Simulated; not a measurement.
Base system: HgF2 in the CdI2 type structure (space group P-3m1, No. 164; a = 3.684 Å, c = 4.057 Å).

Method: DFT with PBE-D3(BJ), PAW potentials and a 420 eV plane-wave cutoff, no spin-orbit coupling.

For the base:

- Band gap = 1.04 eV
- Volume per atom = 15.90 Å³

Now apply this change: the layers are restacked (two layers a cell, second turned by 180° and shifted by (a₁+a₂)/3, start P6_3mc; shifts [u, v] are in units of the layer's in-plane vectors (at 120° in hexagonal layers), while a₁, a₂ are such vectors taken at 60°) and relaxed.

Starting cell:

```yaml
crystal:
  lattice:
    - [-1.84209, -3.19060, 0.00000]
    - [-1.84209, 3.19060, 0.00000]
    - [0.00000, 0.00000, -8.11412]
  atoms:
    - { symbol: F, position: [0.66667, 0.33333, 0.00000] }
    - { symbol: Hg, position: [0.00000, 0.00000, 0.87841] }
    - { symbol: F, position: [0.33333, 0.66667, 0.75683] }
    - { symbol: F, position: [0.66667, 0.33333, 0.50000] }
    - { symbol: Hg, position: [0.33333, 0.66667, 0.37841] }
    - { symbol: F, position: [0.00000, 0.00000, 0.25683] }
```

**Question.** What does the calculation give for the band gap and volume per atom after the change?

**Answer.** The band gap shrinks by 0.17 eV, from 1.04 eV to 0.87 eV; the volume per atom drops by 0.93 Å³ (15.90 Å³ → 14.97 Å³).

With Hg present, leaving out spin-orbit coupling can shift gaps and masses markedly. Relaxations can't break the symmetry they start with, and stability was not tested. HgF2 in this structure type is a model phase that may not exist.
